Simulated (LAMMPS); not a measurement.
MD of Ge (diamond structure) at zero pressure, 4096 atoms, as a crystal; each row is its own run.

Method: classical MD, pair style tersoff, file SiCGe.tersoff (SiCGe.tersoff-Si(D)-Ge) (LAMMPS).

| T (K) | enthalpy (eV/atom) |
|---|---|
| 200 | -3.7985 |
| 300 | -3.7721 |
| 540 | -3.7082 |
| 730 | -3.6568 |
| 910 | -3.6079 |
| 1270 | -3.5110 |
| 1450 | -3.4626 |

Question: Fit a straight line, y = a + b x, to these rows (x is the first column, y the second) and predict the run at x = 1090.

Answer: Least squares gives a = -3.8529 and b = 0.0002691. At x = 1090 the fit predicts -3.5596 eV/atom. The run itself gave -3.5594 ± 0.0004 eV/atom, so the fit is 0.2 meV/atom low, within the run's error.
